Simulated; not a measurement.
Starting structure for HF on monolayer 1H WS2, one in a 3x3 cell, started at the site 'hollow S-S-S'.

Host crystal: monolayer 1H WS2, with a band gap (PBE, scalar-relativistic without spin-orbit coupling).

```
CELL_PARAMETERS angstrom
      9.56220     0.00000     0.00000
     -4.78110     8.28111     0.00000
      0.00000     0.00000    22.50000
ATOMIC_POSITIONS crystal
  W  0.11111 0.22222 0.50000
  W  0.11111 0.55556 0.50000
  W  0.11111 0.88889 0.50000
  W  0.44444 0.22222 0.50000
  W  0.44444 0.55556 0.50000
  W  0.44444 0.88889 0.50000
  W  0.77778 0.22222 0.50000
  W  0.77778 0.55556 0.50000
  W  0.77778 0.88889 0.50000
  S  0.22222 0.11111 0.56983
  S  0.22222 0.44444 0.56983
  S  0.22222 0.77778 0.56983
  S  0.55556 0.11111 0.56983
  S  0.55556 0.44444 0.56983
  S  0.55556 0.77778 0.56983
  S  0.88889 0.11111 0.56983
  S  0.88889 0.44444 0.56983
  S  0.88889 0.77778 0.56983
  S  0.22222 0.11111 0.43017
  S  0.22222 0.44444 0.43017
  S  0.22222 0.77778 0.43017
  S  0.55556 0.11111 0.43017
  S  0.55556 0.44444 0.43017
  S  0.55556 0.77778 0.43017
  S  0.88889 0.11111 0.43017
  S  0.88889 0.44444 0.43017
  S  0.88889 0.77778 0.43017
  F  0.00000 0.00000 0.64538
  H  0.09412 0.00000 0.63650
```

These are PBE with D3(BJ) dispersion (plane waves to 420 eV, PAW) values and carry that method's errors.

Model: 29-atom slab, 2x2x1 mesh, Fermi-Dirac 0.01 eV, dipole correction, 1 atoms held, the rest relaxed; no symmetry held; no spin, no spin-orbit, no U. Held atoms (counted from 1): 5.

Q: Which atoms move most when this structure relaxes, how far, and what energy is gained?

A: the energy falls by 0.88 eV. At the end no host atom lies within bonding distance. In D3-corrected PBE it is, or lies within 0.03 eV of, the lowest of the starts that converged. Moves over a fifth of the largest (Å, atoms counted from 1):

| atom | Δx | Δy | Δz |
|---|---|---|---|
| F28 | 0.55 | 0.30 | 1.20 |
| H29 | 0.11 | 0.57 | 0.62 |

Path of the relaxation:

```json
[
 {"step": "1", "E − E_final (eV)": "0.876", "largest force component (eV/Å)": "2.359"},
 {"step": "2", "E − E_final (eV)": "0.426", "largest force component (eV/Å)": "0.942"},
 {"step": "4", "E − E_final (eV)": "0.129", "largest force component (eV/Å)": "0.991"},
 {"step": "5", "E − E_final (eV)": "0.050", "largest force component (eV/Å)": "0.261"},
 {"step": "7", "E − E_final (eV)": "0.005", "largest force component (eV/Å)": "0.111"},
 {"step": "8", "E − E_final (eV)": "0.001", "largest force component (eV/Å)": "0.035"},
 {"step": "10", "E − E_final (eV)": "0.000", "largest force component (eV/Å)": "0.046"},
 {"step": "13", "E − E_final (eV)": "0.000", "largest force component (eV/Å)": "0.002"}
]
```
